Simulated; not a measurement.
A run: Mo with a change (uniaxial strain ε_zz = −0.50 %); PBE (PAW; 420 eV plane waves; no spin-orbit coupling).

Input:

Input:
```yaml
crystal:
  lattice:
    - [-1.5805725821, 1.5805725821, 1.5726697192]
    - [1.5805725821, -1.5805725821, 1.5726697192]
    - [1.5805725821, 1.5805725821, -1.5726697192]
  atoms:
    - { symbol: Mo, position: [0, 0, 0] }
basis: { ecutwfc: 420, ecutrho_ratio: 4, xc_grid: 2, fft_grid_basis: typed }
kpoints: { mp_grid: { grid: [29, 29, 29] } }
hamiltonian:
  xc: pbe
  dispersion: none
  pseudopotentials: { kind: paw }
scf: { occupations: { method: fermi_dirac, width: 0.1 }, convergence: { dr2_threshold: 0.0000000001 } }
relax: { f_tol: 0.005, max_steps: 50 }
output: { forces: true, stress: true }
checkpoint: { write: state.ck, write_every: 1000 }
```

Output (explanatory and most iteration lines left out):

```
Relaxation: its limit of steps is 50 (relax.max_steps)
Pseudopotential: Mo, paw, valence charge 14
Crystal: 1 atoms, lattice volume = 15.715 Å³
Basis set: ecut = 420 eV, 321 PW (Γ), exchange–correlation on 40×40×40 points (8 copies of the dense FFT grid, shifted against one another)
Bands: 11, of which v1, the nominal top of the filled ones, is band 7 counted from 1 (6 counted from 0)
Symmetry: 16 space group operations
Space group: I4/mmm (ITA 139), of the structure as read, at distance tolerance 2.5e-5 Å
k-points: 1800 of 24389
Functional: x = pbe(κ = 0.804, μ = 0.2195149727645171), c = pbe(β = 0.06672455060314922)
SCF iter   1: F=—  HF=-4956.031347 eV  |F-HF|=—  |Δ(HF+E_count)|=         —  Δρ=2.71e-3  dr2=5.96e-4  ethr=1.77e-3  ⟨swp⟩=5.0  Hψ=115920  notcnv=0
SCF iter   2: F=—  HF=-4956.031298 eV  |F-HF|=—  |Δ(HF+E_count)|=   4.94e-5  Δρ=1.33e-3  dr2=1.05e-4  ethr=4.26e-6  ⟨swp⟩=2.7  Hψ=45333  notcnv=0
SCF 1 converged in 7 iterations: F = -4956.031311 eV  dr2 = 6.32e-11
relax step   1: F+E_penalty+E_count = -4956.03131143 eV  Δ(F+E_penalty+E_count) = +0.000e0 eV  max|allowed force component| = 0.000e0 eV/Å  Δτ_max = 0.0000 Å  (7 SCF iters, accepted)
SCF converged after 7 iterations
Free energy (F): -4956.031311 eV
Internal energy: -4956.009462 eV  (E = F + TS)
E sigma→0 (E₀):  -4956.020387 eV
Entropy (-TS):   -0.021850 eV (-21.850 meV/atom)
Fermi energy:    20.974972 eV
--- Forces (eV/Å), atoms counted from 1 ---
  atom   1  Mo    -0.00000000     0.00000000     0.00000000
--- Stress (GPa, compression-positive) ---
        0.811057       0.000000       0.000000
        0.000000       0.811057       0.000000
        0.000000      -0.000000       2.330896
  P = ⅓ Tr σ = 1.3177 GPa (13.177 kbar)
--- Relaxed structure (1 steps of the walk, 1 accepted, 0 SCFs on fresh bases) ---
  atoms:
    - { symbol: Mo, position: [0.0, 0.0, 0.0] }
```

Stability against distortions was not tested. The final runs are not spin-polarised. The cell was made from Mo in the bcc (W type) structure (space group Im-3m, No. 229) by this change: uniaxial strain ε_zz = −0.50 %.
